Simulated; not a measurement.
Related cells compared by their band gap.

Cell A: Nb2O5 (C2/m), 7 atoms in the cell; this is a cell whose start was taken from, or built on, an entry of a structure database, and that this text hasn't matched to a measured one; spin state with PBE: run without spin, k-point mesh 10×8×10 on the run's own vectors.
```
CELL_PARAMETERS angstrom
      0.00000     3.84499     0.00000
     -0.05253     0.00000     4.02592
      6.48833    -1.92249     0.01000
ATOMIC_POSITIONS crystal
  Nb 0.85386 0.93279 0.70771
  Nb 0.14614 0.06721 0.29229
  O  0.85232 0.49100 0.70464
  O  0.14768 0.50900 0.29536
  O  0.00000 0.00000 0.00000
  O  0.68465 0.00385 0.36930
  O  0.31535 0.99615 0.63070
```

Cell B: Nb2O5 (C2/c), 14 atoms in the cell; this is a cell whose start was taken from, or built on, an entry of a structure database, and that this text hasn't matched to a measured one; spin state with PBE: run without spin, k-point mesh 8×6×8 on the run's own vectors.
```
Nb2O5
1.0
    0.00000     4.94552     0.00000
   -1.37145     0.00000     5.47466
    6.43863    -2.47276     0.03885
Nb O
4 10
Direct
  0.10189   0.74580   0.71748
  0.89811   0.25420   0.28252
  0.38441   0.75420   0.28252
  0.61559   0.24580   0.71748
  0.13782   0.62878   0.41007
  0.86218   0.37122   0.58993
  0.72775   0.87122   0.58993
  0.27225   0.12878   0.41007
  0.88648   0.25000   0.00000
  0.11352   0.75000   0.00000
  0.56102   0.48269   0.22377
  0.43898   0.51731   0.77623
  0.33725   0.01731   0.77623
  0.66275   0.98269   0.22377
```

All numbers come from an electronic-structure code, plane waves with PAW, the program's default PAW set, cutoff 500 eV. The structures are at rest with PBE; other levels are single points on them. Neutral cells; Fermi-Dirac smearing of at most 0.05 eV in the solids, energies taken to zero width. The lattices are those relaxed with PBE, so at other levels the solids can be strained. No structure search was made; lower ones may exist. The d electrons get no Hubbard U. Spin-orbit coupling is left out. A dispersion term ran beside these levels; it doesn't touch the electrons. Gaps are highest filled to lowest empty Kohn-Sham level on the run's k-point mesh, states of defects and surfaces included; edges off the mesh make the true gap smaller, and under 0.08 eV counts as none; a gap is called direct where the least direct separation is within 0.02 eV of it.

**Question.** Give the band gap (eV) at the level r2SCAN, cell by cell.

**Answer.** 
```json
[
 {"system": "A", "r2SCAN": "2.74 (indirect)"},
 {"system": "B", "r2SCAN": "2.96 (indirect)"}
]
```

With r2SCAN the value of B exceeds that of A by 0.22 eV.
